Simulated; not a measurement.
## Worked sum: formation energy of V_Cu in Cu3N (Pm-3m)

Subject: the formation energy of V_Cu in Cu3N (Pm-3m). Reaction: 8 Cu3N (Pm-3m) → cell A + Cu (fcc).

A: a supercell of 32 sites of Cu3N (Pm-3m) with one empty Cu site amid 2 N; spin state with PBE: run without spin.

Method: PAW, neutral cells at 0 K with nuclei at rest, on structures from PBE. The program runs with its PAW set soft_1. Other levels take these structures. The lattices are those relaxed with PBE, so at other levels the solids can be strained, which adds to the spread. Larger cells are relaxed from a start prepared with the learned potential CHGNet, on a coarser mesh till forces fall under 0.03 eV/Å, which some starts already meet. A dispersion term (D3(BJ), or D4 for r2SCAN) was computed beside these levels and is taken off wherever the name lacks it. Space groups of crystals are read within 0.01 Å. No Hubbard U is applied. Mesh and cell size may move defect energies by 0.1 eV or more. The value holds for the reservoirs listed; other chemical potentials shift it. Cell A has symmetry P4/mmm within 0.02 Å and got no random move, so less symmetric positions, which may lie lower, weren't tried.

Total energies of the cells in eV, at zero smearing width. They compare only within one column; the weights balance every element.

```tsv
cell	atoms	weight	PBE	PBEsol
A: Cu3N:V_Cu	31	+1	-155441.27608	-154559.65147
Cu (fcc)	1	+1	-6625.18400	-6588.76334
Cu3N (Pm-3m)	32	−1	-162066.84092	-161149.09650
```

PBE: (-155441.27608) + (-6625.18400) − (-162066.84092) = 0.381 eV.

PBEsol: (-154559.65147) + (-6588.76334) − (-161149.09650) = 0.682 eV.

What follows from the PBE value: With the reservoirs of the reaction as written, and without entropy terms or charged states, the share of sites that hold the defect in equilibrium is exp(−0.38 eV/k_BT) = 0.012 at 1000 K.
